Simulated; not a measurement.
The reference is LiNbO₃ (space group R3c, No. 161).

```xyz
10
Lattice="2.5949 1.4982 4.6719 -2.5949 1.4982 4.6719 0.0000 -2.9963 4.6719" Properties=species:S:1:pos:R:3 pbc="T T T"
Li     0.0000     0.0000     9.8478
Li     0.0000     0.0000     2.8400
Nb     0.0000     0.0000    13.7893
Nb     0.0000     0.0000     6.7815
O     -0.6421     1.4586     8.2375
O      1.5842    -0.1732     8.2375
O     -0.9421    -1.2854     8.2375
O      1.0107     1.3250     5.9016
O      0.6421    -1.5378     5.9016
O     -1.6528     0.2128     5.9016
```

Cartesian axes are those of the cell as printed.

(Cell as relaxed with PBE.)

Levels (PAW): PBE (420 eV, no SOC); r2SCAN (500 eV, without spin-orbit coupling).

Each level relaxes its own structure.

| base | PBE | r2SCAN |
|---|---|---|
| volume per atom | 10.90 Å³ | 10.58 Å³ |
| lattice parameter a | 9.807 bohr | 9.708 bohr |

Perturbation: uniaxial strain ε_xx = −0.35 %, all other strain components held at zero, atoms relaxed at fixed cell.

```csv
quantity,PBE,r2SCAN
shortest interatomic distance,3.559 bohr,?
energy relative to the base (free energy F),+0.1 meV/atom,?
"pressure (mean of the normal stresses, compression positive)",0.35 GPa,?
```

Q: Given the PBE results, estimate those of r2SCAN.

A: 
- shortest interatomic distance, r2SCAN: 3.547 bohr
- energy relative to the base (free energy F), r2SCAN: +0.1 meV/atom
- pressure (mean of the normal stresses, compression positive), r2SCAN: 0.41 GPa

PBE's shortest interatomic distance lies 0.012 bohr above r2SCAN's (0.3 %); the two agree on the energy relative to the base. Neither level is exact; r2SCAN is the comparison here, not a measurement.

No phonon test of stability was made.
